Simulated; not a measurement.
A 16-atom cell of Cd(S,Se) started in the zinc blende structure, site fractions S 0.500, Se 0.500, short-range order -0.33 among the nearest mixed sites of the first mixed sublattice (0 is random, a negative value favours unlike neighbours), space group P-4m2 at the end, an ordered arrangement that its symmetry holds. The mixed sublattice has 8 sites.

The mixing enthalpy is taken against the end members in the zinc blende type (which need not be the stable form of CdS and CdSe), relaxed in the same cell and mesh.

Calculation: PBE (plane waves to 420 eV, PAW). Scalar-relativistic, without spin–orbit coupling; PBE gaps are too small against experiment. Its k-point mesh 4×4×4, Fermi–Dirac width 0.01 eV.

```tsv
cell	energy at zero smearing (eV)	PBE gap (eV)
CdS	-73262.628	1.044
CdSe	-109798.369	0.495
Cd2SSe	-91530.401	0.710
```

Work out the mixing enthalpy per mixed site and the interaction parameter Ω of a regular solution, and the gap bowing b.

With x = 4/8 of the second end member, ΔH = [-91530.401 − 4/8 × (-73262.628) − 4/8 × (-109798.369)] / 8 = 12.2 meV against the separate end members. Ω = ΔH / x(1 − x) = 49 meV. b = [4/8 × 1.044 + 4/8 × 0.495 − 0.710] / x(1 − x) = 0.24 eV, from this one cell.
